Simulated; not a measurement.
Amorphous Zr20O43In2

It comes from a melt-quench run on a machine-learned potential (CHGNet), relaxed afterwards by DFT. O atoms were pushed apart under 1.9 Å during the dynamics, to hinder bonds among them. The hot cell started wider than the set density and was brought back towards it in steps. It is the lowest in DFT energy of 2 quenches. It is a model cell: composition and starting density were chosen by hand, and all elements were melted together. No dispersion term was used.

Methods: PBE, scalar-relativistic without spin-orbit coupling; r2SCAN, scalar-relativistic without spin-orbit coupling; HSE06, scalar-relativistic without spin-orbit coupling. Geometry, pressure, stress and energy are those of the PBE run. Its sampling: a 2×2×2 Γ-centred mesh; Fermi-Dirac width 0.02 eV; no spin polarisation. Other functionals are single points at the zone centre (r2SCAN at 500 eV; exact exchange cut at the cell's faces), free to take moments where seeds were set. At PBE the levels at the filled edge of the gap are localised (band-tail or defect states).

```json
{
  "number_of_atoms_in_the_cell": "65",
  "Density (volume relaxed, without dispersion)": "5.62 g/cm^3",
  "volume_per_atom": "12.47 Å³",
  "Pressure on a 2×2×2 Γ-centred mesh": "0.03 GPa",
  "Largest force and stress component on that mesh (the relaxation ran on the zone centre alone)": "0.09 eV/Å and 0.1 GPa",
  "Energy relative to monoclinic ZrO2 + bixbyite In2O3 (lowest mix at this level among the phases computed, not always the ambient ones)": "0.162 eV/atom",
  "Level gap on a 2×2×2 Γ-centred mesh (PBE)": "3.23 eV",
  "Level gap at the zone centre (PBE)": "3.36 eV",
  "Level gap at the zone centre (r2SCAN)": "3.82 eV",
  "Level gap at the zone centre (HSE06)": "4.92 eV"
}
```

Neighbours within Zr-Zr 3.41 Å, Zr-O 2.74 Å, Zr-In 3.27 Å, O-O 1.58 Å, O-In 2.50 Å, In-In 3.12 Å count as bonded. Two cations that share two anions don't count as bonded, nor two that share one unless they lie closer than Zr-Zr 3.32 Å, Zr-In 3.18 Å, In-In 3.04 Å.

```yaml
Mean coordination of Zr by anions: 6.75 (9 with 6, 7 with 7, 4 with 8)
Mean coordination of O: 3.42 (25 with 3, 18 with 4)
Mean coordination of In by anions: 6.00 (2 with 6)
Mean Zr-O bond: 2.185 Å (spread 0.138 Å, 135 counted)
Mean O-In bond: 2.235 Å (spread 0.065 Å, 12 counted)
```

Its density started from a set value of 5.42 g/cm³. Cooling (nominally 380 K/ps over its main leg) ran many orders faster than in experiment, which tends to leave more defects and strain. Values belong to this one cell and scatter from quench to quench. Volume and shape were free in the relaxation.
